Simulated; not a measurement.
A free linear chain of Ta atoms, stretched and compressed along its axis from its relaxed period of 4.846 Å, which holds two equally spaced atoms. Symmetry keeps the spacing equal at each length.

All values below come from PBE (plane waves to 420 eV, PAW). Mesh 1×1×64. Collinear spin, started with parallel moments, and moments of 2.2 to 2.3 μB a period remain from -1.5 to +3.0 %. At -3.0 % the moment vanishes, so that row belongs to a non-magnetic state and doesn't continue the curve of the others. It repeats along c; a and b span vacuum. A hypothetical model. Symmetry and one short period hold its shape; lower forms weren't sought. Pairing along the axis, which can open a gap, is among the distortions not tried. Values not marked SOC lack spin–orbit coupling. Fermi–Dirac width 0.02 eV. Buckling under compression is shut out by symmetry and the short period. Energies are free energies at a Fermi–Dirac width of 0.02 eV, from the unstrained cell.

```
strain (%)  energy (meV a period)  axial force (nN)
----------  ---------------------  ----------------
-3.0                          +58             -1.10
-1.5                          +19             -0.87
0.0                             0              0.00
+1.5                          +17             +0.74
+3.0                          +66             +1.38
```

The slope of the force at zero strain is 54 nN.
